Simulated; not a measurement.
Consider K$_{2}$S in the anti-fluorite structure (space group Fm-3m, No. 225; a = 7.462 Å). Axes: x, y, z lie along the cube axes.

All numbers come from PBE (plane waves to 420 eV, PAW, without spin-orbit coupling).

Strains are applied to the cell and any free atomic positions relax.

One change was made to it. Results:

| quantity | base | after |
|---|---|---|
| smallest direct gap | 2.50 eV | 2.46 eV |
| band gap | 2.32 eV | 2.29 eV |

Which of these changes matches the shifts?
A. uniaxial strain ε_zz = −3.00 %
B. uniaxial strain ε_zz = +3.00 %
C. uniaxial strain ε_zz = −2.50 %
D. uniaxial strain ε_zz = +1.00 %

D, uniaxial strain ε_zz = +1.00 %. For comparison, the band gap in the other runs: uniaxial strain ε_zz = −3.00 % gives 2.38 eV; uniaxial strain ε_zz = +3.00 % gives 2.22 eV; uniaxial strain ε_zz = −2.50 % gives 2.37 eV.

Semilocal Kohn–Sham gaps tend to fall short of experiment. Whether these cells are dynamically stable was not tested.

The program is a code for electronic structure.
